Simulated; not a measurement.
The reference is LaB6 (space group Pm-3m, No. 221; a = 4.130 Å).

Now apply this change: every B is replaced by Ir, then cell and atoms are relaxed.

Levels (PAW): PBEsol (420 eV, no spin-orbit coupling); PBEsol+SOC (420 eV, noncollinear with spin-orbit coupling).

The geometry is relaxed with PBEsol.

PBEsol pressure: 0.0 GPa

With PBEsol+SOC at the same geometry, the pressure goes from zero to 0.3 GPa.

Single points use the geometry relaxed with PBEsol. The spin-orbit shifts are approximate. No phonon test of stability was made. As relaxed here, LaIr6 is a hypothetical phase, not in the database extracts checked. The runs without spin-orbit coupling are not spin-polarised. An odd electron count without spin: LaIr6 and LaB6. LaIr6 has a high density of states at the Fermi level and may be magnetic at this level.
